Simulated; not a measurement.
Terminations of the (100) surface of fcc Cu, measured from the surface 'clean 1x1'. Atoms come from or go to: Al: fcc Al, Cu: fcc Cu, I: ½ I2(g), In: tetragonal indium, Mn: fcc-type Mn, layered antiferromagnet, Os: hcp Os, Pt: fcc Pt, Si: silicon, Sn: beta tin. ΔE is the energy of forming the row's surface from that one (negative: more stable at these reservoirs); the vacuum level's shift is aligned on the shared bottom. No zero-point or thermal terms. These are constructed structures in small cells; real faces may alloy, dewet or reconstruct in larger ones, and not all known structures of the face are among them. Slabs of about 9 Å with all that they carry, Fermi-Dirac smearing of 0.1 eV. Bottom of the slabs: a bare face, its two planes held. Relaxed from the named starts with such symmetry as they have, on meshes of like density; energies extrapolated to zero smearing; no spin-orbit coupling, no U. Spin-polarised runs, if any, are marked in brackets, and their order is one that fits the cell; the others ran without spin. A dash marks a value that is undefined for that row (no clear gap, or no work function of a gapped slab) or was not read reliably on its mesh.

Calculation: PBE (plane waves to 420 eV, PAW).

```csv
surface,atoms added per 1x1,ΔE per 1x1 (eV),shift of the vacuum level (eV),work function (eV)
"c(2x2) surface alloy, Pt on one Cu site of the top plane","-0.5 Cu, +0.5 Pt",-0.16,0.66,5.17
a layer of Os in place of the second plane,"-1 Cu, +1 Os",1.09,0.23,4.81
a layer of Os in place of the third plane,"-1 Cu, +1 Os",1.06,-0.13,4.27
"c(2x2) layer of I, one a cell, on the site that continues the host's stacking",+0.5 I,-0.58,-0.06,4.49
a layer of In in place of the second plane,"-1 Cu, +1 In",1.31,0.41,4.94
a layer of Pt in place of the second plane,"-1 Cu, +1 Pt",-0.01,0.24,4.77
"a layer of Mn in place of the second plane [spin, 3.4 μB a cell]","-1 Cu, +1 Mn",…,-0.21,4.29
a layer of Al in place of the third plane,"+1 Al, -1 Cu",…,0.02,4.49
"c(2x2) layer of Si, one a cell, on the site that continues the host's stacking",+0.5 Si,0.10,0.29,4.79
a layer of Si in place of the second plane,"-1 Cu, +1 Si",…,0.20,4.70
a layer of Sn in place of the third plane,"-1 Cu, +1 Sn",…,0.18,4.64
"c(2x2), one Cu site of the top plane empty",-0.5 Cu,…,-0.58,3.97
```

**Question.** Fill in the missing entries.

**Answer.** 
- a layer of Mn in place of the second plane [spin, 3.4 μB a cell], ΔE per 1x1 (eV): 0.45
- a layer of Al in place of the third plane, ΔE per 1x1 (eV): -0.20
- a layer of Si in place of the second plane, ΔE per 1x1 (eV): 0.20
- a layer of Sn in place of the third plane, ΔE per 1x1 (eV): 1.71
- c(2x2), one Cu site of the top plane empty, ΔE per 1x1 (eV): 0.26
